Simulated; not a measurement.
GaN under load (space group P6_3mc), the program with PBE with spin-orbit coupling, rigid bands. Condition of this run: hydrostatic pressure of -12 GPa (compression positive) (the target of the relaxation). Band gap 1.43 eV, N_c = 1.30e18 cm⁻³ and N_v = 9.75e19 cm⁻³ at 300 K, conductivity masses along y (a = (3.26, 0.00, 0.00) Å; b = (-1.63, 2.83, 0.00) Å; c = (0.00, 0.00, 5.32) Å) of 0.150 mₑ (electrons) and 1.59 mₑ (holes). Take k_BT = 0.02585 eV.

### Question
What thermal injection velocity √(2k_BT/πm) limits a ballistic channel along the direction named?

### Answer
1.39e7 cm/s for electrons and 4.27e6 cm/s for holes, a ratio of √(m_h/m_e) = 3.26, for dilute carriers.

### Question
A film of it is 3 nm thick, with its normal along the direction named. Estimate the confinement energies in an infinite well.

### Answer
ħ²π²/(2m t²) = 0.376 eV·nm²/(m/mₑ × t²) gives 279 meV for electrons and 26.3 meV for holes, so the gap would widen to about 1.73 eV. Finite barriers and nonparabolic bands lower this, and with several valleys or bands the heaviest mass along the normal sets the lowest level, not this average.

### Question
Find the intrinsic carrier density and the intrinsic Fermi level.

### Answer
n_i = √(N_c N_v) exp(−E_g/2k_BT) = 1.13e19 × exp(−27.66) = 1.1e7 cm⁻³. The level lies (k_BT/2) ln(N_v/N_c) = 56 meV from mid-gap (positive towards the conduction band). Each 0.1 eV added to the gap lowers n_i by a factor of 6.9.

Rigid bands with the computed gap; masses take one relaxation time for all states. Geometry: cell and atoms relaxed with PBEsol.
